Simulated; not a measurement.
**Hypothetical P4_2/mnm BP: response to strain**

The parent structure is BP (space group P4_2/mnm, No. 136; a = 5.569 Å, c = 3.205 Å; a hypothetical phase, not in the database extracts checked). Axes: x, y, z lie along a, b, c of the conventional cell.

Strains are applied to the cell and any free atomic positions relax; under biaxial strain the out-of-plane vector relaxes too.

All numbers come from PBE, PAW, 420 eV (no spin-orbit coupling).

```csv
variant,out-of-plane strain,smallest direct gap
base,–,1.35 eV
"biaxial strain −3.82 %, plane normal [001], relaxed out of plane",+0.98 %,0.26 eV
"biaxial strain −3.30 %, plane normal [001], relaxed out of plane",+0.82 %,0.42 eV
"biaxial strain −1.68 %, plane normal [001], relaxed out of plane",+0.38 %,0.90 eV
"biaxial strain −0.51 %, plane normal [001], relaxed out of plane",+0.11 %,1.22 eV
```

No phonon test of stability was made. The zero or small gap of BP under biaxial strain −3.82 %, plane normal [001], relaxed out of plane and BP under biaxial strain −3.30 %, plane normal [001], relaxed out of plane can change with the level of theory.
